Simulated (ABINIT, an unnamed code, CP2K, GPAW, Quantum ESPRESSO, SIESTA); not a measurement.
Code comparison for CsBr (Pm-3m, 2 atoms in the cell)

Self-consistent single point.

```
CELL_PARAMETERS angstrom
      4.29000     0.00000     0.00000
      0.00000     4.29000     0.00000
      0.00000     0.00000     4.29000
ATOMIC_POSITIONS crystal
  Cs 0.00000 0.00000 0.00000
  Br 0.50000 0.50000 0.50000
```

Shared settings, as the unnamed code writes them: kpoints.mp_grid.grid = 8 8 8; scf.occupations.method = fermi_dirac; scf.occupations.width = 0.01 eV. Potentials and cutoffs stand in the table.

| code | model | pressure (GPa) | gap on the mesh (eV) | cutoff |
|---|---|---|---|---|
| CP2K | LDA (Pade form), GPW, DZVP-MOLOPT-SR-GTH basis, GTH-PADE potentials (GTH_POTENTIALS) | -1.57 | 4.204 | grid 500 Ry |
| unnamed code | LDA (PW92), default PAW files made with PBE | -1.72 | 4.124 | 420 eV |
| GPAW | LDA (Perdew-Wang 92), GPAW PAW datasets LDA (gpaw-data 1.0.1) | -1.66 | 4.126 | 600 eV |
| SIESTA | LDA PW92, numerical atomic orbitals DZP, PseudoDojo LDA standard norm-conserving potentials (rewritten from UPF to PSML) | -1.48 | 3.773 | grid 300 Ry |
| Quantum ESPRESSO | LDA (PZ), GBRV 1.5 ultrasoft (LDA) pseudopotentials | -1.79 | 4.123 | 40 Ry |
| ABINIT | LDA (PW92), PAW (JTH v2.0 LDA PAW) | -1.86 | 4.109 | 21 Ha |

Gaps are read on the mesh.

The spread over the programs that give each value: pressure within 0.38 GPa; gap on the mesh within 0.431 eV.

CP2K and SIESTA use small atom-centred bases, whose incompleteness enters pressures, forces and empty levels differently from a plane-wave cutoff. The unnamed code's pressure is given at a fixed set of plane waves, as the other plane-wave codes print theirs. The same LDA comes in different parametrisations, which differ slightly. In the gap, SIESTA (by 0.350) lies more than 0.12 eV from the median of the plane-wave programs.

The starting cell has typed, rounded lattice constants, without a prior relaxation at this level.

Keys are those of the unnamed code.
